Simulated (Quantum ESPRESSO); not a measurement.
Variants of one calculation on a (001) slab of LiBr (cut from a parent of space group no. 225; 8 atoms in the cell)

```
CELL_PARAMETERS angstrom
      3.85046     0.00000     0.00000
     -3.85046     3.85046     0.00000
      0.00000     0.00000    18.16810
ATOMIC_POSITIONS crystal
  Br 0.01670 0.49239 0.42231
  Br 0.03242 0.00572 0.27330
  Br 0.00540 0.50443 0.72545
  Br 0.95080 0.97978 0.57252
  Li 0.99625 0.99400 0.42926
  Li 0.99608 0.52308 0.27968
  Li 0.00604 0.00658 0.72687
  Li 0.99631 0.49403 0.57061
```

Base run A: Quantum ESPRESSO with PBE, PseudoDojo standard norm-conserving (PBE) pseudopotentials, self-consistent single point.

Its settings: ecutwfc = 75 Ry; occupations = smearing; smearing = mp; degauss = 0.0147 Ry; potentials = {Br: Br.upf, Li: Li.upf}; K_POINTS = automatic 5 4 1 0 0 0; conv_thr = 1e-10 Ry; mixing_beta = 0.3.

The starting cell comes from a database of computed structures (which also holds hypothetical and non-ambient phases and stackings), without a prior relaxation at this level. The slab is cut from that crystal, and its faces are unrelaxed. Its atoms were displaced at random. Spin polarisation is off, which suits this closed-shell ionic slab; a gap of a slab can lie between surface states.

ΔF is the free energy per atom less that of run A. 

Runs:
- B: degauss: 0.0147 Ry → 0.02205 Ry
- C: conv_thr: 1e-10 Ry → 7.3e-10 Ry
- D: nosym: default → true
- E: K_POINTS: automatic 5 4 1 0 0 0 → automatic 6 4 1 0 0 0
- F: ecutrho: default → 375 Ry
- G: lattice scaled in the plane by 1.03; ecutwfc: 75 Ry → 45 Ry
- H: conv_thr: 1e-10 Ry → 1e-07 Ry

```tsv
run	ΔF (meV/atom)	largest force (eV/Å)	gap on the mesh (eV)	k-points
A	0.00	0.284	4.488	33
B	0.00	0.284	4.488	33
C	0.00	0.284	4.488	33
D	0.00	0.284	4.488	11
E	0.05	0.284	4.488	32
F	0.00	0.284	4.488	33
G	192.4	0.297	4.376	33
H	0.00	0.284	4.489	33
```

Run G against A: The free energy goes up by 192 meV/atom, the largest force goes from 0.284 to 0.297 eV/Å and the gap on the mesh goes from 4.488 to 4.376 eV. Two things change at once here: most of the rise in energy comes from the smaller basis at 45 Ry, so it is not the cost of the strain.

Run B against A: The free energy stays essentially unchanged (within 1 meV/atom), the largest force stays at 0.284 eV/Å and the gap on the mesh stays at 4.488 eV.

Run E against A: The free energy hardly moves (within 1 meV/atom), the largest force stays at 0.284 eV/Å and the gap on the mesh stays at 4.488 eV.
